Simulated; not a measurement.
## How a calculation on Ge2Sb2Te5 (P-3m1, 9 atoms in the cell) responds to its settings

```
Ge2Sb2Te5
1.0
    4.27549     0.00000     0.00000
   -2.13775     3.70268     0.00000
    0.00000     0.00000    18.04411
Ge Sb Te
2 2 5
Direct
  0.00000   0.00000   0.33225
  0.00000   0.00000   0.66775
  0.33333   0.66667   0.11266
  0.66667   0.33333   0.88734
  0.00000   0.00000   0.00000
  0.33333   0.66667   0.79011
  0.66667   0.33333   0.20989
  0.33333   0.66667   0.41104
  0.66667   0.33333   0.58896
```

Base run A: PBE, PAW files, self-consistent single point.

Its settings: kpoints.mp_grid.grid = 6 6 2; hamiltonian.xc = pbe; hamiltonian.pseudopotentials = {kind: paw} (the program's default PAW files); scf.occupations.method = gaussian; scf.occupations.width = 0.136 eV.

The starting cell comes from a database of computed structures (which also holds hypothetical and non-ambient phases and stackings), without a prior relaxation at this level. Its lattice was rescaled by a random factor within 2.5 % of one. The program's pressure includes its estimate of the finite-basis (Pulay) stress. A gap is left out here, as mesh or smearing make it unsure.

Run A gave: pressure (GPa) -0.37; largest force (eV/Å) 0.105.

Runs:
- B: hamiltonian.pseudopotentials: {kind: paw} (the program's default PAW files) → {kind: paw_fr}; magnetization.noncollinear: default → true; magnetization.spin_orbit: default → true [PBE with spin-orbit coupling]
- C: hamiltonian.pseudopotentials: {kind: paw} (the program's default PAW files) → {kind: paw_fr}; magnetization.noncollinear: default → true; magnetization.spin_orbit: default → false
- D: hamiltonian.xc: pbe → lda; hamiltonian.pseudopotentials: {kind: paw} (the program's default PAW files) → {kind: paw_fr}; magnetization.noncollinear: default → true; magnetization.spin_orbit: default → true [LDA (PW92) with spin-orbit coupling]

Q: What does run D change against A?

A: The pressure goes from -0.37 to -3.68 GPa and the largest force goes from 0.105 to 0.260 eV/Å.

Q: What does run B change against A?

A: The pressure goes from -0.37 to -0.26 GPa and the largest force goes from 0.105 to 0.082 eV/Å.

```json
[
 {"run": "A", "pressure (GPa)": "-0.37", "largest force (eV/Å)": "0.105"},
 {"run": "B", "pressure (GPa)": "-0.26", "largest force (eV/Å)": "0.082"},
 {"run": "C", "pressure (GPa)": "-0.37", "largest force (eV/Å)": "0.105"},
 {"run": "D", "pressure (GPa)": "-3.68", "largest force (eV/Å)": "0.260"}
]
```

Keys are those of the program.
